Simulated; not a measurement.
Consider Ti in the hcp (Mg type) structure (space group P6_3/mmc, No. 194; a = 2.939 Å, c = 4.650 Å).

The other end (x = 1) is Zr in the hcp (Mg type) structure (space group P6_3/mmc, No. 194): 23.39 Å³/atom, gap zero.

Level of theory: PBE, no spin-orbit coupling.

Before the change:

| Property | Value |
|---|---|
| Shortest interatomic distance | 2.878 Å |

One thing is altered: a fraction x = 0.5 of the Ti sites is given to Zr, ordered in a cell of 6 atoms (starting symmetry P3m1) and fully relaxed.

Tabulated Pauling electronegativity and covalent radius: Ti 1.54, 1.60 Å; Zr 1.33, 1.75 Å.

Starting cell:

```
CELL_PARAMETERS angstrom
     -1.54955    -2.68389     0.00000
     -1.54955     2.68389     0.00000
      0.00000     0.00000   -14.70951
ATOMIC_POSITIONS crystal
  Ti 0.66667 0.33333 0.75000
  Zr 0.66667 0.33333 0.41667
  Zr 0.66667 0.33333 0.08333
  Ti 0.33333 0.66667 0.91667
  Zr 0.33333 0.66667 0.58333
  Ti 0.33333 0.66667 0.25000
```

Problem. What happens to the mixing energy and shortest interatomic distance?

Solution. The mixing energy comes out as +0.06 eV/atom (to 0.01 eV only: unlike meshes or grids); the shortest interatomic distance decreases by 0.041 Å to 2.837 Å.

Each cell is one ordered arrangement of few atoms, which overstates ordering effects compared with a random alloy. Whether these cells are dynamically stable was not tested. The final runs are not spin-polarised.
